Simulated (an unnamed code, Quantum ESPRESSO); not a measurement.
A Quantum ESPRESSO input for a self-consistent single point of CaI₂ (P-3m1, 3 atoms in the cell) (DFT, LDA (PZ), plane waves, GBRV 1.5 ultrasoft (LDA) pseudopotentials):

```fortran
&control
  calculation = 'scf'
  outdir = './tmp'
  pseudo_dir = './'
  tprnfor = .true.
  tstress = .true.
/
&system
  ibrav = 0
  nat = 3
  ntyp = 2
  ecutwfc = 40
  ecutrho = 200
  occupations = 'fixed'
  nbnd = 20
/
&electrons
  conv_thr = 1.0d-10
  mixing_beta = 0.7
/
ATOMIC_SPECIES
Ca    40.0780  ca_lda_v1.uspp.F.UPF
I    126.9045  i_lda_v1.uspp.F.UPF
CELL_PARAMETERS bohr
   8.5585128470     0.0000000000     0.0000000000
  -4.2792564235     7.4118895441     0.0000000000
   0.0000000000     0.0000000000    13.6246041051
ATOMIC_POSITIONS crystal
Ca    0.0000000000    0.0000000000    0.0000000000
I     0.3333333333    0.6666666667    0.2443000000
I     0.6666666667    0.3333333333    0.7557000000
K_POINTS automatic
5 5 3  0 0 0
```

Problem. Write the same calculation as an input for the unnamed code.

Solution. One input that does it (others would too):

Unnamed-code input:
```yaml
crystal:
  lattice:
    - [4.52897000, 0.00000000, 0.00000000]
    - [-2.26448500, 3.92220300, 0.00000000]
    - [0.00000000, 0.00000000, 7.20983000]
  atoms:
    - { symbol: Ca, position: [0.00000000, 0.00000000, 0.00000000] }
    - { symbol: I, position: [0.33333300, 0.66666700, 0.24430000] }
    - { symbol: I, position: [0.66666700, 0.33333300, 0.75570000] }
basis:
  ecutwfc: 420.0
kpoints:
  mp_grid:
    grid: [5, 5, 3]
hamiltonian:
  xc: lda
  pseudopotentials:
    paw: { folder: ./paw }
    kind: paw
scf:
  occupations:
    method: fixed
output:
  forces: true
  eigenvalues: true
  stress: true
```

Basis, cutoffs, solver keys and any potentials are the target program's own. This input uses DFT, LDA (PW92), plane waves, PAW files made with PBE. LDA parametrisations can differ slightly between programs.

The starting cell comes from a database of computed structures (which also holds hypothetical and non-ambient phases and stackings), without a prior relaxation at this level.
